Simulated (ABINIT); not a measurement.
**A short convergence ladder for Ru (P6_3/mmc, 2 atoms in the cell)**

```
Ru
1.0
    1.35093    -2.33989     0.00000
    1.35093     2.33989     0.00000
    0.00000     0.00000     4.26716
Ru
2
Cartesian
  1.35093   0.77996   1.06679
  1.35093  -0.77996   3.20037
```

Base method: PBE, PAW (JTH v2.0 PBE PAW) (plane waves; ABINIT).

Base settings: pseudos = [Ru.GGA_PBE-JTH.xml]; ecut = 20 Ha; pawecutdg = 40 Ha; pawxcdev = 0; occopt = 3; tsmear = 0.1 eV; ngkpt = 6 6 4; nshiftk = 1; shiftk = 0 0 0; potentials = JTH v2.0 PBE PAW.

Core times come from one kind of shared machine, to one figure; runs under 30 s give none.

**The force threshold of a relaxation**

On Ru (P-3m1, 2 atoms in the cell): one atom moved by 0.15 angstrom.

In this ladder: kptopt = 2; ionmov = 2; ntime = 40.

The mesh stays at the base's, so the ladder's end is converged at best in this setting alone.

Only quantities that move along the ladder and can be compared are tabulated.

| tolmxf | largest force left (eV/Å) | relaxation steps | core time / last (rough) |
|---|---|---|---|
| 0.00389 Ha/bohr | 0.0239 | 4 | 0.8 |
| 0.000972 Ha/bohr | 0.0239 | 4 | 0.7 |
| 0.000389 Ha/bohr | 0.0003 | 5 | 1 |
| 9.72e-05 Ha/bohr | 0.0003 | 5 | 1.0 |
| 1.94e-05 Ha/bohr | 0.0003 | 5 | 1 |

Coarsest tolmxf that holds the largest force left within 0.02 eV/Å of the last step, with all finer ones: 0.000389 Ha/bohr; the step before is off by 0.024 eV/Å.

On the base run: the starting cell has typed, rounded lattice constants, without a prior relaxation at this level. Its lattice was rescaled by up to half a per cent. Spin polarisation is off. In the base run, with a pressure of about 8 GPa the cell is away from its equilibrium volume at this level. Without a gap this mesh is coarse (it stands for a supercell whose shortest vector is 16 Å).
